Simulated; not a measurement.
A calculation on C11b WSi₂ returned lattice constant a 3.197 Å, lattice parameter c 7.807 Å, equilibrium volume per atom 13.30 Å³/atom, bulk modulus 233 GPa, cohesive energy 6.75 eV/atom, band gap 0.00 eV.

For reference: lattice constant a 3.214 Å (measured, temperature not stated, not corrected to a static lattice; as tabulated in Pavlosiuk et al. (2022), arXiv:2202.05362); lattice parameter c 7.831 Å (measured, temperature not stated, not corrected to a static lattice; as tabulated in Pavlosiuk et al. (2022), arXiv:2202.05362).

### Question
Which level of theory produced these numbers?
(A) PBE-D4
(B) r²SCAN-D4
(C) rVV10
(D) revPBE

### Answer
A, PBE-D4

The others give: revPBE 3.239 Å, 7.889 Å, 13.80 Å³/atom, 212 GPa, 5.75 eV/atom, 0.00 eV; r²SCAN-D4 3.202 Å, 7.787 Å, 13.31 Å³/atom, 238 GPa, 6.27 eV/atom, 0.00 eV; rVV10 3.240 Å, 7.899 Å, 13.82 Å³/atom, 209 GPa, 6.24 eV/atom, 0.00 eV.

Unless a cell is named, each level is at its own relaxed cell (PBE-D4 13.30, r²SCAN-D4 13.31, revPBE 13.80, rVV10 13.82 Å³/atom).

Spin–orbit coupling is included only where a level's name says +SOC; with heavier elements it mostly lowers gaps and can invert bands. A gap of zero means that the bands touch or overlap. Density-functional gaps are differences of (generalised) Kohn–Sham levels.

The program's density-functional and Hartree–Fock values are scalar-relativistic unless marked +SOC, with PAW data made under PBE.
